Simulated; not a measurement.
Co2C, pressure series

The reference is Co$_{2}$C (space group Pnnm, No. 58; a = 4.301 Å, b = 4.314 Å, c = 2.840 Å; non-magnetic).

Cell and atoms are relaxed at each pressure.

Computed with an electronic-structure code, PBEsol, PAW, cutoff 420 eV, no spin-orbit coupling, earlier PAW set.

Notes on the quantities. enthalpy: H = E + PV relative to the base's energy.

```csv
change,density,enthalpy
base,8.19 g/cm³,–
pressure −2 GPa,8.13 g/cm³,-0.11 eV/atom
pressure −1 GPa,8.16 g/cm³,-0.05 eV/atom
pressure 0.3 GPa,8.19 g/cm³,+0.02 eV/atom
pressure 0.7 GPa,8.21 g/cm³,+0.04 eV/atom
pressure 1.5 GPa,8.23 g/cm³,+0.08 eV/atom
pressure 3 GPa,8.27 g/cm³,+0.16 eV/atom
pressure 5 GPa,8.32 g/cm³,+0.27 eV/atom
pressure 7.5 GPa,8.39 g/cm³,+0.41 eV/atom
pressure 10 GPa,8.45 g/cm³,+0.54 eV/atom
```

Load acts through the strain it causes; cell and atoms are relaxed under it. Stability against distortions was not tested. No other phases were tried under pressure. Seeded moments were not kept for the base. All final runs are without spin polarisation.
